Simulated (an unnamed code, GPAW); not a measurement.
An unnamed-code input for a self-consistent single point of KCl (Fm-3m, 2 atoms in the cell) (DFT, PBEsol, plane waves, PAW files made with PBE):

Unnamed-code input:
```yaml
crystal:
  lattice:
    - [0.00000000, 3.14187000, 3.14187000]
    - [3.14187000, 0.00000000, 3.14187000]
    - [3.14187000, 3.14187000, 0.00000000]
  atoms:
    - { symbol: K, position: [0.00000000, 0.00000000, 0.00000000] }
    - { symbol: Cl, position: [0.50000000, 0.50000000, 0.50000000] }
kpoints:
  mp_grid:
    grid: [5, 5, 5]
hamiltonian:
  xc: pbesol
  pseudopotentials:
    paw: { folder: ./paw }
    kind: paw
scf:
  occupations:
    method: fermi_dirac
    width: 0.01 eV
output:
  forces: true
  eigenvalues: true
  stress: true
```

**Question.** Translate this input to GPAW.

**Answer.** This is the input that was run; spellings and numerical settings could be chosen otherwise.

```python
from ase import Atoms
from ase.units import GPa
from gpaw import GPAW

atoms = Atoms(['K', 'Cl'],
              cell=[[0.000000, 3.141870, 3.141870],
                    [3.141870, 0.000000, 3.141870],
                    [3.141870, 3.141870, 0.000000]],
              positions=[[0.000000, 0.000000, 0.000000],
                         [3.141870, 3.141870, 3.141870]],
              pbc=True)

calc = GPAW(mode={'name': 'pw', 'ecut': 550},
            xc='PBEsol',
            kpts=(5, 5, 5),
            occupations={'name': 'fermi-dirac', 'width': 0.01},
            nbands=-8,
            convergence={'density': 1e-05, 'energy': 1e-05, 'bands': -6},
            symmetry={'symmorphic': False, 'tolerance': 0.0005},
            maxiter=100)

atoms.calc = calc

energy = atoms.get_potential_energy()
print('Energy (eV):', round(energy, 6))
forces = atoms.get_forces()
print('Forces (eV/Ang):')
print(forces.round(5))
stress = atoms.get_stress()
print('Stress (GPa, Voigt):', (stress / GPa).round(4))
```

Basis settings and potentials, where a program has them, do not carry over. This input uses DFT PBEsol, plane waves, GPAW PAW datasets PBEsol (made by gpaw-setup). Both were run: pressure -0.34 GPa in the unnamed code and -0.47 in GPAW; gap on the mesh 5.041 eV in the unnamed code and 5.043 in GPAW. The unnamed code's pressure is the one without its finite-basis correction.

On GPAW: the starting cell comes from a database of computed structures (which also holds hypothetical and non-ambient phases and stackings), without a prior relaxation at this level.

On the unnamed code: the starting cell comes from a database of computed structures (which also holds hypothetical and non-ambient phases and stackings), without a prior relaxation at this level.
